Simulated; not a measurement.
Sr: response to strain

Start from Sr in the fcc (Cu type) structure (space group Fm-3m, No. 225).

```
CELL_PARAMETERS angstrom
      0.00000     2.96126     2.96126
      2.96126     0.00000     2.96126
      2.96126     2.96126     0.00000
ATOMIC_POSITIONS crystal
  Sr 0.00000 0.00000 0.00000
```

Cartesian axes are those of the cell as printed.

Strains are applied to the cell and any free atomic positions relax; under biaxial strain the out-of-plane vector relaxes too; under stress the whole cell relaxes.

Computed with PBEsol (PAW; 420 eV plane waves; no spin-orbit coupling).

Notes on the quantities. energy relative to the base: free energy F.

```json
[
 {"change": "base", "space group": "Fm-3m (No. 225)", "energy relative to the base": "0 meV/atom", "volume per atom": "51.93 Å³"},
 {"change": "biaxial strain −1.14 %, plane normal [001], relaxed out of plane", "space group": "I4/mmm (No. 139)", "energy relative to the base": "+0.5 meV/atom", "volume per atom": "51.50 Å³"},
 {"change": "biaxial strain +2.16 %, plane normal [110], relaxed out of plane", "space group": "Immm (No. 71)", "energy relative to the base": "+4.2 meV/atom", "volume per atom": "53.77 Å³"},
 {"change": "biaxial strain +0.88 %, plane normal [111], relaxed out of plane", "space group": "R-3m (No. 166)", "energy relative to the base": "+0.8 meV/atom", "volume per atom": "52.72 Å³"},
 {"change": "uniaxial stress, 1 GPa tension along x", "space group": "I4/mmm (No. 139)", "energy relative to the base": "+12 meV/atom", "volume per atom": "53.24 Å³"},
 {"change": "uniaxial stress, 0.5 GPa tension along x", "space group": "I4/mmm (No. 139)", "energy relative to the base": "+3.7 meV/atom", "volume per atom": "52.62 Å³"}
]
```

A biaxial case was relaxed in a doubled cell and then solved in the primitive one. Stability under load was not tested beyond the relaxation.
